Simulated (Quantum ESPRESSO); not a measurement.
# Cost against accuracy: ecutwfc for a (001) slab of CoAl (cut from a parent of space group no. 221; 8 atoms in the cell)

Cell: a = 2.8563 Å, b = 2.8563 Å, c = 22.0100 Å, α = 90.00°, β = 90.00°, γ = 90.00°.

Level of theory: PBE, PSlibrary PAW (PBE) pseudopotentials (plane waves; Quantum ESPRESSO).

Base settings: ecutwfc = 50 Ry; ecutrho = 300 Ry; occupations = smearing; smearing = gauss; degauss = 0.0147 Ry; mixing_mode = local-TF; potentials = {Al: Al.pbe-n-kjpaw_psl.1.0.0.UPF, Co: Co.pbe-n-kjpaw_psl.1.0.0.UPF}; K_POINTS = automatic 6 6 1 0 0 0; tefield = true; dipfield = true.

Misses are taken against the tightest run, 88 Ry (ecutrho: 300 Ry → 528 Ry), which need not be fully converged itself. The energy is the free energy per atom.

The count of work is k-points × plane waves × bands × iterations; it is no time, and leaves out set-up, grids and terms that scale otherwise. Core times come from one kind of shared machine and are given to one figure; runs under 30 s give none.

The starting cell has typed, rounded lattice constants, without a prior relaxation at this level. The slab is cut from that crystal, and its faces are unrelaxed. Its lattice was rescaled in the plane by a random factor within 2.5 % of one. Spin polarisation is off. Without a gap this mesh is coarse (it stands for a supercell whose shortest in-plane vector is 17 Å).

The runs (ecutwfc): 20 Ry (ecutrho: 300 Ry → 120 Ry) | 25 Ry (ecutrho: 300 Ry → 150 Ry) | 30 Ry (ecutrho: 300 Ry → 180 Ry) | 35 Ry (ecutrho: 300 Ry → 210 Ry) | 40 Ry (ecutrho: 300 Ry → 240 Ry) | 45 Ry (ecutrho: 300 Ry → 270 Ry) | 50 Ry | 57 Ry (ecutrho: 300 Ry → 342 Ry) | 65 Ry (ecutrho: 300 Ry → 390 Ry) | 75 Ry (ecutrho: 300 Ry → 450 Ry) | 88 Ry (ecutrho: 300 Ry → 528 Ry).

Question: Which is the coarsest setting among those run that, with all tighter ones, holds the energy within 10 meV/atom of the reference, and what does it save?

Answer: 50 Ry, off by 8.8 meV/atom; it needs 0.41 of the reference's count of work and about 0.4 of the reference's time.

Question: Which is the coarsest setting among those run that, with all tighter ones, holds the energy within 5 meV/atom of the reference, and what does it save?

Answer: 57 Ry (ecutrho: 300 Ry → 342 Ry), off by 3.1 meV/atom; its saving against the reference is no more than about a factor of 2 in the count of work.

Question: What does the step from 20 Ry (ecutrho: 300 Ry → 120 Ry) to 45 Ry (ecutrho: 300 Ry → 270 Ry) buy?

Answer: It takes the miss in the energy from 3400 to 20 meV/atom, for 3.2 times the count of work and roughly 3 times the time.

| ecutwfc | energy less reference (meV/atom) | largest difference in the force on any atom (eV/Å) | count of work / reference | core time / reference (rough) |
|---|---|---|---|---|
| 20 Ry (ecutrho: 300 Ry → 120 Ry) | 3363.06 | 0.714 | 0.12 | 0.2 |
| 25 Ry (ecutrho: 300 Ry → 150 Ry) | 575.97 | 0.110 | 0.16 | 0.3 |
| 30 Ry (ecutrho: 300 Ry → 180 Ry) | 83.32 | 0.016 | 0.21 | 0.2 |
| 35 Ry (ecutrho: 300 Ry → 210 Ry) | 35.22 | 0.010 | 0.27 | 0.4 |
| 40 Ry (ecutrho: 300 Ry → 240 Ry) | 31.58 | 0.009 | 0.31 | 0.3 |
| 45 Ry (ecutrho: 300 Ry → 270 Ry) | 19.75 | 0.004 | 0.38 | 0.5 |
| 50 Ry | 8.83 | 0.001 | 0.41 | 0.4 |
| 57 Ry (ecutrho: 300 Ry → 342 Ry) | 3.10 | 0.001 | 0.49 | 0.5 |
| 65 Ry (ecutrho: 300 Ry → 390 Ry) | 2.71 | 0.001 | 0.69 | 0.8 |
| 75 Ry (ecutrho: 300 Ry → 450 Ry) | 1.31 | 0.000 | 0.83 | 0.8 |
| 88 Ry (ecutrho: 300 Ry → 528 Ry) | 0.00 | 0.000 | 1.0 | 1 |
